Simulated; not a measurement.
Here is the system:

```
TlBr
1.0
    3.93666     0.00000     0.00000
    0.00000     3.93666     0.00000
    0.00000     0.00000     4.07508
Tl Br
1 1
Direct
  0.00000   0.00000   0.00000
  0.50000   0.50000   0.50000
```

Level of theory: r2SCAN+D4 with spin-orbit coupling, rigid bands (plane waves, PAW). Condition of this run: biaxial stress xx = yy = 1 GPa (compression positive) (the target of the relaxation). Cell: cell and atoms relaxed with r2SCAN+d4, then loaded as said.

Question: Predict the electron conductivity mass (n e² τ/σ) at 300 K, by direction if it differs.

Answer: 0.31 (x), 0.31 (y), 0.34 (z) mₑ.

Question: Predict the hole conductivity mass (n e² τ/σ) at 300 K, by direction if it differs.

Answer: 0.51 (x), 0.51 (y), 0.36 (z) mₑ.

Question: And the band gap?

Answer: 1.52 eV at this level; semilocal functionals usually fall short of the measured gap.

Rigid bands, one relaxation time for all states, no polarons. Geometry: cell and atoms relaxed with r2SCAN+D4.
